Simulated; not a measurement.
Start from LiCl in the rock salt structure (space group Fm-3m, No. 225).

```
LiCl
1.0
    0.00000     2.53210     2.53210
    2.53210     0.00000     2.53210
    2.53210     2.53210     0.00000
Li Cl
1 1
Direct
  0.00000   0.00000   0.00000
  0.50000   0.50000   0.50000
```

Cartesian axes are those of the cell as printed.

Calculations: PBEsol, without spin-orbit coupling.

Base values:

| Quantity | Value |
|---|---|
| Valley order | Γ 6.35 eV; L along ⟨111⟩ 6.58 eV; X along ⟨100⟩ 7.78 eV |

Perturbation: uniaxial strain ε_zz = +2.50 %, all other strain components held at zero, atoms relaxed at fixed cell.

**Question.** What happens to the valley order?

**Answer.** The valley order (the lowest conduction-band minima on the path, energy above the VBM, named in the base's zone) becomes Γ 6.16 eV; L along [1-11] 6.51 eV (base: Γ 6.35 eV; L along ⟨111⟩ 6.58 eV; X along ⟨100⟩ 7.78 eV).

The levels and masses belong to the bands next to the band gap. No phonon test of stability was made.
